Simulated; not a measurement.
# Step by step: surface energy of the Au(100) slab, the mean of its two faces

We look at the surface energy of the Au(100) slab, the mean of its two faces. Reaction: 7 Au (fcc) → cell A.

A: a slab of Au (fcc, Fm-3m) cut along (100), 7 atoms, square cell of 2.94 Å (8.6 Å²), symmetry P4/mmm within 0.02 Å, 12.4 Å thick under 16 Å of vacuum, in-plane vectors held at the crystal's; planes from bottom to top: Au × 7; all atoms within 0.5 Å of the crystal's sites, in a cell too small to show a reconstruction; spin state with PBE: run without spin.

Setting: static, neutral cells (PAW) whose structures rest at the PBE level. The program runs with its PAW set soft_1. Other levels take these structures. The lattices are those relaxed with PBE, so at other levels the solids can be strained. A dispersion term (D3(BJ), or D4 for r2SCAN) was computed beside these levels and is taken off wherever the name lacks it. Space groups of crystals are read within 0.01 Å. The runs are scalar-relativistic, without spin-orbit coupling.

Total energies of the cells in eV, at zero smearing width. They compare only within one column; the weights balance every element.

```csv
cell,atoms,weight,r2SCAN
A: Au(100) slab,7,+1,-92154.77502
Au (fcc),1,−7,-13165.13417
```

r2SCAN: (-92154.77502) − 7 × (-13165.13417) = 1.1642 eV; dividing by 2 × 8.645 Å² and converting at 16.022 J/m² per eV/Å² gives 1.08 J/m².
